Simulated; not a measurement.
Cell and atoms of molten B₂₄O₃₆: The frame is taken from the liquid, at a set temperature of 2200 K (mean kinetic temperature of the stretch 2379 K), run with the CHGNet potential and a short-range wall. O atoms were pushed apart under 1.9 Å during the dynamics, to hinder bonds among them. The volume is set by the preparation, not predicted. It is a model cell: composition and starting density were chosen by hand, and all elements were melted together. The stretch lasted under a few ps.

```
CELL_PARAMETERS angstrom
      9.00301     0.00000     0.00000
      0.00000     9.00301     0.00000
      0.00000     0.00000     9.00301
ATOMIC_POSITIONS crystal
  B  0.36661 0.95285 0.39121
  B  0.75824 0.46207 0.75092
  B  0.12584 0.92691 0.92209
  B  0.02814 0.83906 0.63099
  B  0.26969 0.72799 0.53088
  B  0.05020 0.31220 0.20031
  B  0.82808 0.58646 0.31536
  B  0.07744 0.58310 0.19928
  B  0.51734 0.18118 0.29175
  B  0.16520 0.22455 0.89761
  B  0.57116 0.77775 0.86732
  B  0.80101 0.77092 0.50387
  B  0.49829 0.36928 0.69758
  B  0.83579 0.70589 0.75013
  B  0.25389 0.14705 0.29490
  B  0.40107 0.16664 0.82091
  B  0.00365 0.32536 0.72242
  B  0.68840 0.36090 0.20573
  B  0.76568 0.91599 0.02272
  B  0.24101 0.46977 0.62096
  B  0.80977 0.21776 0.06475
  B  0.52887 0.60109 0.04448
  B  0.35864 0.88821 0.75363
  B  0.99312 0.81812 0.09593
  O  0.13882 0.44644 0.20832
  O  0.30794 0.22689 0.94181
  O  0.91489 0.30683 0.11619
  O  0.56744 0.61895 0.91107
  O  0.94305 0.82027 0.78781
  O  0.60524 0.46255 0.70112
  O  0.65128 0.29090 0.05818
  O  0.06960 0.33096 0.85120
  O  0.85631 0.81159 0.08502
  O  0.80053 0.58373 0.81111
  O  0.08662 0.69238 0.09916
  O  0.11782 0.36343 0.60887
  O  0.60113 0.31226 0.34073
  O  0.64417 0.87274 0.93987
  O  0.25803 0.58502 0.52991
  O  0.75570 0.48924 0.20686
  O  0.49320 0.79243 0.74567
  O  0.37957 0.81830 0.46292
  O  0.36633 0.38953 0.63009
  O  0.16570 0.83590 0.58449
  O  0.46147 0.55005 0.15938
  O  0.25591 0.85852 0.84857
  O  0.09717 0.06858 0.86267
  O  0.22485 0.99822 0.34159
  O  0.09285 0.94475 0.07579
  O  0.10847 0.19913 0.27470
  O  0.49942 0.01998 0.31175
  O  0.94070 0.82865 0.49947
  O  0.36571 0.03495 0.70800
  O  0.38224 0.22191 0.32719
  O  0.84158 0.06376 0.04239
  O  0.97532 0.60661 0.33538
  O  0.74470 0.70755 0.37612
  O  0.85177 0.34256 0.72243
  O  0.53492 0.21740 0.78472
  O  0.72683 0.75281 0.62980
```

The numbers are results of PBE, scalar-relativistic without spin-orbit coupling (plane waves to 420 eV, PAW), not measurements. Sampling: the zone centre alone; Fermi-Dirac width 0.1 eV; no spin polarisation.

Question: What static pressure (without the ions' kinetic part) does the frame have on this sampling and cutoff?

Answer: 1.51 GPa

Question: Predict the force on each atom.

Answer: 
| atom | Fx | Fy | Fz |
|---|---|---|---|
| B1 | 0.85 | -0.86 | -2.58 |
| B2 | -3.24 | -4.87 | -2.79 |
| B3 | 3.40 | 4.10 | -0.24 |
| B4 | -3.59 | -0.62 | -1.08 |
| B5 | 0.39 | 5.59 | -1.61 |
| B6 | 0.85 | 2.08 | -0.40 |
| B7 | -2.01 | 1.97 | -1.23 |
| B8 | -1.88 | -0.55 | 2.48 |
| B9 | -0.16 | -1.16 | 3.80 |
| B10 | -2.32 | -4.76 | -1.48 |
| B11 | -2.43 | -5.10 | -1.84 |
| B12 | -0.19 | -0.27 | -2.13 |
| B13 | -0.27 | -3.86 | 1.32 |
| B14 | -0.92 | 5.90 | -3.05 |
| B15 | -2.52 | -0.90 | 2.41 |
| B16 | -0.60 | -2.80 | -1.35 |
| B17 | 0.96 | 3.00 | -3.05 |
| B18 | -4.72 | -0.53 | 1.10 |
| B19 | 1.13 | 3.22 | 0.03 |
| B20 | -1.45 | -4.84 | -2.58 |
| B21 | -2.93 | -2.48 | -1.01 |
| B22 | -3.55 | -3.19 | 5.65 |
| B23 | 3.15 | 2.57 | -0.32 |
| B24 | 9.14 | 1.15 | 0.60 |
| O25 | -1.24 | -1.47 | -1.61 |
| O26 | 1.50 | -0.49 | -1.82 |
| O27 | 3.29 | 0.16 | 1.00 |
| O28 | 0.58 | 2.63 | -0.89 |
| O29 | 1.62 | -1.51 | -2.95 |
| O30 | 4.37 | 1.19 | -0.18 |
| O31 | 4.28 | -1.49 | 2.84 |
| O32 | 1.86 | -0.33 | 4.19 |
| O33 | -6.50 | -1.01 | -0.21 |
| O34 | 3.21 | 0.45 | 3.32 |
| O35 | -0.49 | -1.01 | 0.55 |
| O36 | -2.42 | 1.43 | 0.93 |
| O37 | 3.57 | -2.26 | -4.32 |
| O38 | 3.43 | 4.58 | 3.29 |
| O39 | -0.92 | 0.68 | 0.16 |
| O40 | 2.14 | 3.52 | 2.36 |
| O41 | -4.03 | 2.18 | -1.16 |
| O42 | 0.51 | -1.06 | -0.22 |
| O43 | 1.75 | -1.12 | 2.22 |
| O44 | 1.86 | -1.51 | 1.78 |
| O45 | 1.51 | 1.82 | -2.43 |
| O46 | -4.34 | -2.81 | 4.66 |
| O47 | 0.64 | 2.71 | -0.68 |
| O48 | 3.52 | 0.93 | 0.42 |
| O49 | -1.50 | -3.64 | -1.13 |
| O50 | 0.16 | 0.08 | -0.95 |
| O51 | 1.82 | -1.26 | 0.64 |
| O52 | 0.34 | 1.32 | 2.06 |
| O53 | 0.82 | 2.24 | 1.58 |
| O54 | -6.26 | 2.98 | -1.61 |
| O55 | -3.63 | -0.25 | -0.49 |
| O56 | 1.49 | -1.26 | -2.57 |
| O57 | -0.27 | -1.78 | -0.36 |
| O58 | -0.60 | 0.35 | -1.01 |
| O59 | -1.12 | 3.53 | -1.26 |
| O60 | 1.96 | -1.32 | 3.20 |
(forces in eV/Å)
